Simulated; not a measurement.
## rock-salt WN (1 1 0) on silicon (1 1 0) (film strained to the substrate, faces as cut)

A periodic stack without vacuum, rock-salt WN (1 1 0) on silicon (1 1 0) (film strained to the substrate, faces as cut): substrate slab Si32, film N18W18, surface cells [[0, 2], [-1, 0]] and [[-1, 2], [-1, -1]], film strained by +2.6 and +2.6 %, faces Si/Si and NW/NW as cut (like faces can put a slab off its formula).

The start was prepared with a machine-learned potential, and the result is one local minimum, with the in-plane cell held and forces under 0.04 eV/Å; the film has relaxed into a strongly disordered structure that is no longer rock salt, so the barriers belong to this disordered WN film.

Levels used, each named beside its values: PBE (plane waves to 420 eV, PAW); r2SCAN (plane waves to 500 eV, PAW). Geometries and values that name no level are of the first. No spin–orbit coupling; the runs are not spin-polarised. Its k-point mesh 4×5×1, Fermi–Dirac width 0.05 eV.

The interface area comes out as 42.3 Å² and the period comes out as 25.19 Å. The gaps between the outermost planes at the two interfaces is 1.30 and 1.26 Å and the Si–W contacts across the interfaces within 1.22 times the sum of covalent radii comes out as 18, mean 2.77 Å. The N–Si contacts across the interfaces within 1.22 times the sum of covalent radii comes out as 2, mean 1.83 Å and the hole barrier (PBE, at the middle of a substrate layer that carries a field) comes out as 0.31 eV. The electron barrier (PBE, at the middle of a substrate layer that carries a field) is 0.30 eV and the hole barrier (r2SCAN on the PBE geometry, at the middle of a substrate layer that carries a field) comes out as 0.41 eV. The electron barrier (r2SCAN on the PBE geometry, at the middle of a substrate layer that carries a field) comes out as 0.39 eV and the slope of the mean potential energy in the substrate is +1.4 MV/cm × e.

```
CELL_PARAMETERS angstrom
      7.73421     0.00206    -0.17126
      0.00231     5.46691     0.18914
      2.01386    -0.03864    25.16256
ATOMIC_POSITIONS crystal
  Si 0.57875 0.49991 0.11449
  Si 0.08072 0.48187 0.11661
  Si 0.82479 0.24830 0.11858
  Si 0.33548 0.23380 0.11246
  Si 0.83145 0.03099 0.04086
  Si 0.33152 0.93892 0.04441
  Si 0.05270 0.72957 0.03988
  Si 0.61432 0.72506 0.03185
  Si 0.05049 0.46819 0.26873
  Si 0.55082 0.46488 0.26913
  Si 0.30011 0.21845 0.26938
  Si 0.80135 0.21544 0.26763
  Si 0.31563 0.98544 0.19196
  Si 0.81402 0.97077 0.19195
  Si 0.56095 0.72913 0.19252
  Si 0.06880 0.72941 0.19184
  Si 0.51801 0.44813 0.42512
  Si 0.02742 0.43492 0.42025
  Si 0.77057 0.20218 0.41979
  Si 0.27464 0.18730 0.42244
  Si 0.78473 0.95687 0.34453
  Si 0.28786 0.95180 0.34541
  Si 0.03572 0.70728 0.34537
  Si 0.53652 0.70229 0.34638
  Si 0.97981 0.46993 0.57921
  Si 0.45814 0.48843 0.59017
  Si 0.22811 0.21429 0.57641
  Si 0.84170 0.07662 0.56785
  Si 0.25278 0.94182 0.50189
  Si 0.75869 0.91572 0.49039
  Si 0.50090 0.68528 0.50383
  Si 0.00974 0.67741 0.49511
  N  0.43010 0.57162 0.73141
  N  0.83499 0.11086 0.70867
  N  0.07907 0.69370 0.70951
  N  0.50859 0.99303 0.64420
  N  0.73553 0.59786 0.66814
  N  0.17924 0.07129 0.64193
  N  0.07369 0.78533 0.82088
  N  0.29026 0.42264 0.83959
  N  0.77298 0.26815 0.82713
  N  0.14946 0.16913 0.74920
  N  0.48492 0.11675 0.77204
  N  0.73812 0.74187 0.78475
  N  0.61459 0.12996 0.91942
  N  0.85878 0.75971 0.92731
  N  0.28635 0.38927 0.98186
  N  0.55939 0.62504 0.88652
  N  0.89376 0.22416 0.98191
  N  0.26476 0.94434 0.90443
  W  0.69158 0.24939 0.64338
  W  0.92877 0.83194 0.65356
  W  0.32492 0.74590 0.66600
  W  0.36138 0.23177 0.69630
  W  0.63529 0.85458 0.71206
  W  0.03293 0.34871 0.68193
  W  0.18723 0.53187 0.77314
  W  0.54550 0.46466 0.80509
  W  0.91856 0.03722 0.78633
  W  0.85618 0.61391 0.85345
  W  0.25671 0.04691 0.82349
  W  0.59462 0.97069 0.84074
  W  0.87347 0.11159 0.89924
  W  0.05832 0.53766 0.94883
  W  0.39035 0.29809 0.90470
  W  0.39387 0.71334 0.95508
  W  0.70481 0.47111 0.95048
  W  0.14744 0.07865 0.96964
```
